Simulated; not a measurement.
A periodic cell of Hf (hcp) whose third vector is tilted, so that it holds one planar fault; atoms relaxed along the normal.

```xyz
12
Lattice="3.2042 0.0000 0.0000 1.6021 5.7815 0.0000 -0.8010 -2.2094 14.6063" Properties=species:S:1:pos:R:3 pbc="T T T"
Hf     0.0000    26.6983    12.2991
Hf     3.2042    34.2607    14.2988
Hf     0.0000     4.4497     0.3075
Hf     3.2042    12.0122     2.3072
Hf     0.0000     8.8994     2.6091
Hf     3.2042    16.4619     4.6736
Hf     0.0000    13.3491     5.0800
Hf     3.2042    20.9116     7.1034
Hf     0.0000    17.7988     7.5029
Hf     3.2042    25.3613     9.5263
Hf     0.0000    22.2486     9.9327
Hf     3.2042    29.8110    11.9972
```

k-points: Γ-centred 13×7×3 mesh; occupations: Fermi-Dirac, 0.10 eV; spin polarisation not allowed. Spin-orbit coupling is left out.

Problem. By how much is the crystal slipped, and what fault energy does PBE give against the unslipped cell?

Solution. On the pyramidal I {10-11} plane the upper crystal moved by 3/12 of 1/3<11-20>, a shift of (0.80, 0.00) Å; the fault energy is 398 mJ/m² at the held height of the stack.
